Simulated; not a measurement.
# InAgSe2: isotropic strain −1.32 %

Consider InAgSe₂ in the chalcopyrite structure (space group I-42d, No. 122; a = 6.061 Å, c = 11.886 Å).

Perturbation: the cell is scaled by 0.9868 in all directions, atoms relaxed at fixed cell.

The values are results of PBEsol, PAW, 420 eV (without spin-orbit coupling), not measurements. Settings: 8×8×8 k-points, 0.05 eV Fermi–Dirac smearing.

The volume per atom decreases by 1.07 Å³, from 27.29 Å³ to 26.22 Å³ and the space group is still I-42d (No. 122). The shortest interatomic distance drops by 3.9 pm to 256.7 pm and the energy rises by 7.6 meV/atom. The pressure (mean of the normal stresses, compression positive) goes from zero to 2.38 GPa and the band gap remains 0.08 eV (uncertain: the Fermi level lies in a band; both cells).

No phonon test of stability was made. A zero or small gap of InAgSe2 can be the functional's error rather than a property of the material.
